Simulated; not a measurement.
L1₀ (CuAu-type) FePt, treated with r²SCAN+rVV10 (PAW).

Run with plane-wave cutoff 560 eV, 20×20×16 k mesh (along the axes of the cell as run), Fermi–Dirac smearing 0.05 eV, spin-polarised with parallel moments, scalar-relativistic PAW data made under PBE.

The cell is scaled about its equilibrium volume (c/a is free to relax but stays within 0.001 of 1.365):

Shape and atoms are relaxed at each volume.

```
V (Å³/atom)  P (GPa)  moment (μB per cell of 2 atoms)
-----------  -------  -------------------------------
13.204         10.21                             3.50
13.479          4.82                             3.52
13.754          0.00                             3.55
14.029         -4.28                             3.57
14.304         -8.08                             3.59
```
